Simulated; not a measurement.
Ni$_{3}$Si in the Cu3Au type structure (space group Pm-3m, No. 221; non-magnetic)

```yaml
crystal:
  lattice:
    - [3.50633, 0.00000, 0.00000]
    - [0.00000, 3.50633, 0.00000]
    - [0.00000, 0.00000, 3.50633]
  atoms:
    - { symbol: Si, position: [0.00000, 0.00000, 0.00000] }
    - { symbol: Ni, position: [0.00000, 0.50000, 0.50000] }
    - { symbol: Ni, position: [0.50000, 0.00000, 0.50000] }
    - { symbol: Ni, position: [0.50000, 0.50000, 0.00000] }
```

The values are results of DFT with PBE, PAW potentials and a 420 eV plane-wave cutoff, no spin-orbit coupling, not measurements. Γ-centred 13×13×13 mesh, Fermi–Dirac width 0.05 eV.

| Property | Value |
|---|---|
| Volume per atom | 10.78 Å³ |
| Density | 7.86 g/cm³ |
| Band gap | zero |
| Total energy | -4539.200 eV/atom (σ→0; compares only within this code and set-up) |

Whether these cells are dynamically stable was not tested. Starting moments died away, wholly or in part, for the base; another magnetic solution may exist. The final runs are not spin-polarised. The zero or small gap of Ni3Si can change with the level of theory.
